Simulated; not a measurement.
Surface energy of the (31-40) surface of hcp Mg in its 1x1 cell, outermost plane spacing 0.51 Å in the ideal cut, worked from total energies, which count from the potentials' own zero.

These are PBE (plane waves to 420 eV, PAW) values and carry that method's errors.

Model: 28-atom slab, 10.5 Å thick at the start, 7x4x1 mesh, Fermi-Dirac 0.1 eV, dipole correction, all atoms relaxed; start symmetry kept, larger cells not searched; no spin, no spin-orbit, no U.

```tsv
quantity	value
slab, Mg28	-53861.4342 eV
bulk cell, Mg2, on the slab's in-plane mesh	-3847.6042 eV
area of one face	59.737 Å²
```

What surface energy follows, as the mean over the slab's two faces?

the slab holds N = 14 bulk cells, so E(slab) − N·E(bulk) = 5.025 eV. Divided by 2A = 119.47 Å² this is 42.1 meV/Å², and with 1 eV/Å² = 16.02 J/m², γ = 0.67 J/m².
